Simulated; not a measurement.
The parent structure is GaN in the wurtzite structure (space group P6_3mc, No. 186; a = 3.218 Å, c = 5.243 Å). Axes: x lies along a and z along c of the hexagonal cell.

Method: Kohn–Sham DFT with the PBE functional, run with PAW and 420 eV plane waves, no spin-orbit coupling.

Strains are applied to the cell and any free atomic positions relax.

One change was made to it. Results:

| quantity | base | after |
|---|---|---|
| valence-band top at Γ (three highest levels, from the VBM) | 0.00, 0.00, -0.04 eV | 0.00, -0.03, -0.09 eV |
| energy relative to the base (free energy F) | 0 meV/atom | +3.7 meV/atom |

Q: Which change produced these results?
A. uniaxial strain ε_xx = +1.20 %
B. uniaxial strain ε_xx = +1.80 %
C. uniaxial strain ε_xx = +3.00 %

A: B, uniaxial strain ε_xx = +1.80 %. For comparison, the valence-band top at Γ in the other runs: uniaxial strain ε_xx = +1.20 % gives 0.00, -0.03, -0.06 eV; uniaxial strain ε_xx = +3.00 % gives 0.00, -0.03, -0.14 eV.

The levels and masses belong to the bands next to the band gap. No phonon test of stability was made.
